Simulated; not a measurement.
Consider TaN in the rock salt structure (space group Fm-3m, No. 225; a = 4.376 Å).

Modification: every Ta is replaced by W; the structure is relaxed again.

Levels (PAW): PBEsol (420 eV, without spin-orbit coupling); PBEsol+SOC (420 eV, with spin-orbit coupling).

The geometry is relaxed with PBEsol.

| Quantity | Value |
|---|---|
| PBEsol pressure | 0.0 GPa |

With PBEsol+SOC at the same geometry, the pressure goes from zero to 0.4 GPa.

Single points use the geometry relaxed with PBEsol. The spin-orbit shifts are approximate. No phonon test of stability was made. The runs without spin-orbit coupling are not spin-polarised. An odd electron count without spin: WN. This is not the structure that TaN has at room temperature and ambient pressure.
